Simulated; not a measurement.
Take BeS in the zinc blende structure (space group F-43m, No. 216) as the base.

```
BeS
1.0
    0.00000     2.43799     2.43799
    2.43799     0.00000     2.43799
    2.43799     2.43799     0.00000
S Be
1 1
Cartesian
  3.65699   3.65699   3.65699
  0.00000   0.00000   0.00000
```

Cartesian axes are those of the cell as printed.

Calculations: plane-wave PAW DFT at the PBE level (unnamed code 420 eV), scalar-relativistic without spin-orbit coupling.

Free-standing slabs (2 atom(s) a layer) normal to [110] with 15 Å of vacuum; in-plane cell held at bulk.

One change was made to it. Results:

```csv
quantity,base,after
band gap,3.15 eV,2.20 eV
gap character,–,"indirect, Z → X"
```

Q: Which of these changes matches the shifts?
A. 7 layers
B. 3 layers
C. 4 layers
D. 1 layer
E. 5 layers

A: B, 3 layers. For comparison, the band gap in the other runs: 5 layers gives 2.71 eV; 4 layers gives 3.14 eV; 7 layers gives 2.72 eV; 1 layer gives 3.18 eV.

No phonon test of stability was made. k-point labels follow each cell's own Brillouin zone.
